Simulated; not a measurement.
Spinel CdAl2O4, treated with r²SCAN (plane waves, PAW).

Settings: plane-wave cutoff 560 eV, 8×8×8 k mesh, Fermi–Dirac smearing 0.01 eV, scalar-relativistic PAW data made under PBE.

Computed at the level's own relaxed cell.

Give the computed band gap and lattice constant a.


* **band gap**: 3.42 eV
* **lattice constant a**: 8.376 Å

Spin–orbit coupling is not included.

Static lattice: no zero-point or thermal effects.
